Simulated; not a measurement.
Starting geometry of a relaxation of a model of amorphous silicon oxynitride (Si24O36N8), as a machine-learned potential (CHGNet) left it. It is a model cell: composition and starting density were chosen by hand, and all elements were melted together.

```yaml
crystal:
  lattice:
    - [9.86066, 0.00000, 0.00000]
    - [0.00000, 9.86066, 0.00000]
    - [0.00000, 0.00000, 9.86066]
  atoms:
    - { symbol: Si, position: [0.36455, 0.42049, 0.97364] }
    - { symbol: Si, position: [0.19250, 0.82349, 0.10666] }
    - { symbol: Si, position: [0.14874, 0.85896, 0.78800] }
    - { symbol: Si, position: [0.44081, 0.66072, 0.46442] }
    - { symbol: Si, position: [0.82673, 0.55569, 0.11273] }
    - { symbol: Si, position: [0.88042, 0.62313, 0.83539] }
    - { symbol: Si, position: [0.85897, 0.86895, 0.79110] }
    - { symbol: Si, position: [0.65309, 0.43937, 0.87192] }
    - { symbol: Si, position: [0.38733, 0.82659, 0.62420] }
    - { symbol: Si, position: [0.05442, 0.21074, 0.97108] }
    - { symbol: Si, position: [0.57429, 0.94257, 0.83977] }
    - { symbol: Si, position: [0.44520, 0.91275, 0.30103] }
    - { symbol: Si, position: [0.31648, 0.15805, 0.80186] }
    - { symbol: Si, position: [0.16037, 0.54475, 0.75597] }
    - { symbol: Si, position: [0.63372, 0.68055, 0.67033] }
    - { symbol: Si, position: [0.95547, 0.01060, 0.20239] }
    - { symbol: Si, position: [0.69285, 0.84910, 0.12509] }
    - { symbol: Si, position: [0.13101, 0.49817, 0.10128] }
    - { symbol: Si, position: [0.79593, 0.16206, 0.77722] }
    - { symbol: Si, position: [0.60453, 0.36775, 0.14820] }
    - { symbol: Si, position: [0.35453, 0.40960, 0.29816] }
    - { symbol: Si, position: [0.59902, 0.19056, 0.30577] }
    - { symbol: Si, position: [0.88634, 0.17165, 0.46543] }
    - { symbol: Si, position: [0.17888, 0.30212, 0.54605] }
    - { symbol: O, position: [0.48978, 0.07037, 0.33630] }
    - { symbol: O, position: [0.58533, 0.84300, 0.24893] }
    - { symbol: O, position: [0.60254, 0.64278, 0.50811] }
    - { symbol: O, position: [0.19555, 0.86799, 0.94608] }
    - { symbol: O, position: [0.98118, 0.52770, 0.16955] }
    - { symbol: O, position: [0.91790, 0.76738, 0.91787] }
    - { symbol: O, position: [0.18215, 0.13101, 0.89854] }
    - { symbol: O, position: [0.26913, 0.92212, 0.69017] }
    - { symbol: O, position: [0.94372, 0.05155, 0.36399] }
    - { symbol: O, position: [0.25883, 0.19114, 0.64545] }
    - { symbol: O, position: [0.18676, 0.65852, 0.10327] }
    - { symbol: O, position: [0.73776, 0.21243, 0.39609] }
    - { symbol: O, position: [0.83509, 0.14128, 0.61887] }
    - { symbol: O, position: [0.73635, 0.45143, 0.20040] }
    - { symbol: O, position: [0.02213, 0.26671, 0.49755] }
    - { symbol: O, position: [0.27393, 0.53021, 0.87961] }
    - { symbol: O, position: [0.05991, 0.88361, 0.18581] }
    - { symbol: O, position: [0.35966, 0.65852, 0.61227] }
    - { symbol: O, position: [0.68822, 0.28815, 0.80710] }
    - { symbol: O, position: [0.37320, 0.56773, 0.34924] }
    - { symbol: O, position: [0.59528, 0.53875, 0.75225] }
    - { symbol: O, position: [0.99864, 0.51830, 0.78845] }
    - { symbol: O, position: [0.77599, 0.70844, 0.14217] }
    - { symbol: O, position: [0.18440, 0.44485, 0.62845] }
    - { symbol: O, position: [0.00592, 0.93401, 0.74226] }
    - { symbol: O, position: [0.59500, 0.86959, 0.98982] }
    - { symbol: O, position: [0.92685, 0.19726, 0.86896] }
    - { symbol: O, position: [0.25950, 0.32398, 0.40298] }
    - { symbol: O, position: [0.08097, 0.37302, 0.99378] }
    - { symbol: O, position: [0.45059, 0.05587, 0.82801] }
    - { symbol: O, position: [0.80622, 0.96888, 0.14300] }
    - { symbol: O, position: [0.14205, 0.70607, 0.73096] }
    - { symbol: O, position: [0.32572, 0.88882, 0.18591] }
    - { symbol: O, position: [0.37442, 0.29611, 0.86767] }
    - { symbol: O, position: [0.64484, 0.20289, 0.14094] }
    - { symbol: O, position: [0.01681, 0.13914, 0.11619] }
    - { symbol: N, position: [0.79935, 0.72081, 0.70815] }
    - { symbol: N, position: [0.79039, 0.52214, 0.94349] }
    - { symbol: N, position: [0.53672, 0.43881, 0.00541] }
    - { symbol: N, position: [0.53669, 0.82359, 0.71660] }
    - { symbol: N, position: [0.74085, 0.99813, 0.81432] }
    - { symbol: N, position: [0.40735, 0.83481, 0.44976] }
    - { symbol: N, position: [0.28540, 0.41707, 0.13533] }
    - { symbol: N, position: [0.51033, 0.34199, 0.29289] }
```

Computed with PBE, scalar-relativistic without spin-orbit coupling (plane waves to 420 eV, PAW). Sampling: the zone centre alone; Fermi-Dirac width 0.02 eV; no spin polarisation. The cell may change its volume, not its shape.

Cut-offs for bonds: Si-Si 2.60 Å, Si-O 1.90 Å, Si-N 2.00 Å, O-O 1.58 Å, O-N 1.64 Å, N-N 1.70 Å. Two cations that share two anions don't count as bonded, nor two that share one unless they lie closer than Si-Si 2.38 Å.

Question: What does the relaxation do?

Answer: The energy falls by 2 meV/atom in 9 steps, and the largest force component goes from 0.34 to 0.023 eV/Å. Self-consistency was reached. The volume changes by -0.5 %, to 954.3 Å³ (the energy change holds a step of up to some meV/atom where a fresh plane-wave basis is taken at the new cell). Stress components of up to 2.9 GPa stay. Mean coordination at one set of cut-offs (metal atoms count anions alone where O, N, F or Cl are present): Si 4.00 to 4.00, O 2.00 to 2.00, N 3.00 to 3.00.

Question: Which 6 atoms move most, and how (Å, apart from the cell's own change and a common shift)?

Answer: 
| atom | dx | dy | dz |
|---|---|---|---|
| O26 | -0.07 | -0.15 | 0.00 |
| O55 | -0.08 | 0.01 | 0.13 |
| O25 | 0.08 | -0.07 | -0.06 |
| O51 | 0.05 | 0.05 | -0.08 |
| O58 | -0.04 | 0.06 | -0.07 |
| O30 | 0.09 | 0.00 | -0.03 |
